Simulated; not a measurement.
# A computed series for CsSnI3: alloy series

Consider CsSnI3 in the cubic perovskite structure (space group Pm-3m, No. 221; a = 6.130 Å).

The other end (x = 1) is CsMoI₃ in the cubic perovskite structure (space group Pm-3m, No. 221; ferromagnetic; a hypothetical phase, not in the database extracts checked): 37.81 Å³/atom, gap zero; this end may not be an ambient phase.

Mo replaces a fraction x of Sn; each row is one arrangement (x, atoms in the cell, starting space group or random), fully relaxed.

Calculations: unnamed code, PBEsol, PAW, cutoff 420 eV, no spin-orbit coupling.

Notes on the quantities. mixing energy: to 0.01 eV only: unlike meshes or grids; against an end that may be hypothetical; deviation of the volume from the linear: Vegard-type) interpolation.

```json
[
 {"change": "base", "mixing energy": "–", "deviation of the volume from the linear": "–", "shortest interatomic distance": "3.065 Å"},
 {"change": "x(Mo) = 0.5, 10 atoms, P4/mmm (arrangement B)", "mixing energy": "+0.01 eV/atom", "deviation of the volume from the linear": "+0.1 %", "shortest interatomic distance": "2.793 Å"},
 {"change": "x(Mo) = 0.5, 10 atoms, Fm-3m", "mixing energy": "0.00 eV/atom", "deviation of the volume from the linear": "-0.4 %", "shortest interatomic distance": "2.830 Å"},
 {"change": "x(Mo) = 0.5, 10 atoms, P4/mmm (arrangement A)", "mixing energy": "+0.01 eV/atom", "deviation of the volume from the linear": "-0.2 %", "shortest interatomic distance": "2.816 Å"}
]
```

The magnetic state is the one reached from the starting moments; the real material's order can differ, and small cells can't hold many antiferromagnetic ones. Each cell is one ordered arrangement of few atoms, which overstates ordering effects compared with a random alloy. With I present, leaving out spin-orbit coupling can change the band edges. Stability against distortions was not tested. Many cubic perovskites are stable only at high temperature; tilts and polar distortions were not tested. The zero or small gap of CsSnI3 can change with the level of theory.
